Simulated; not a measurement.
Consider the following.

```
BP
1.0
    0.00290     2.27102     2.26704
    2.27102     0.00290     2.26704
    2.27392     2.27392     0.00000
B P
1 1
Direct
  0.00010   0.00010   0.99990
  0.24990   0.24990   0.25010
```

All values below come from r2SCAN with spin-orbit coupling, rigid bands (plane waves, PAW). Condition of this run: uniaxial stress along [110] of -1 GPa (compression positive) (the target of the relaxation). Cell: cell and atoms relaxed with r2SCAN, then loaded as said.

Task: Predict the electron conductivity mass (n e² τ/σ) at 300 K, by direction if it differs.

Result: 0.29 (x), 0.29 (y), 0.44 (z) mₑ.

Task: Predict the hole conductivity mass (n e² τ/σ) at 300 K, by direction if it differs.

Result: 0.40 mₑ along each of x, y and z. It still differs within the xy plane: holes are heavier along the stress axis [110] than along [1-10].

Task: And the band gap?

Result: 1.38 eV at this level; semilocal functionals usually fall short of the measured gap.

Rigid bands, one relaxation time for all states, no polarons.
